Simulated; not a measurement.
Defect migration in CaCl2 (Pnnm): Ca vacancy, charge state -2. The step: a nearby Ca atom hops onto the vacant site; the atom moves 4.90 Å along (-0.49, -0.49, 0.49) of the unit cell; the moving atom starts with neighbours Cl at 2.61, 2 Cl at 2.78, 2 Cl at 2.79, Cl at 2.82 Å and ends with Cl at 2.63, Cl at 2.76, 3 Cl at 2.79, Cl at 2.83 Å. A PBE band (plane-wave PAW, the Γ point alone, 72 host sites, 129 SCF runs with any check of the saddle's order, static, no finite-size correction) gives a forward barrier of 0.98 eV. The program found a first-order saddle point. The charge state is imposed; whether it is stable for some Fermi level was not computed. Forms of the defect that were not tried may lie lower.

Single points at the band's start and saddle point can refine it. Rough cost of one point, in units of the band's mean SCF on the same machine:

| Level | Cost of one point |
|---|---|
| PBE, a 2×2×2 k-point mesh shifted by half a step | about 9 |
| r2SCAN at 500 eV, the Γ point alone | about 3 |

Q: Which of these move the barrier by more than 0.1 eV, and how far does each move it?

A: Not one does. PBE, a 2×2×2 k-point mesh shifted by half a step: 0.00 eV; r2SCAN at 500 eV, the Γ point alone: +0.07 eV. Each functional is compared with PBE at the same k-points.

The program is an electronic-structure code.
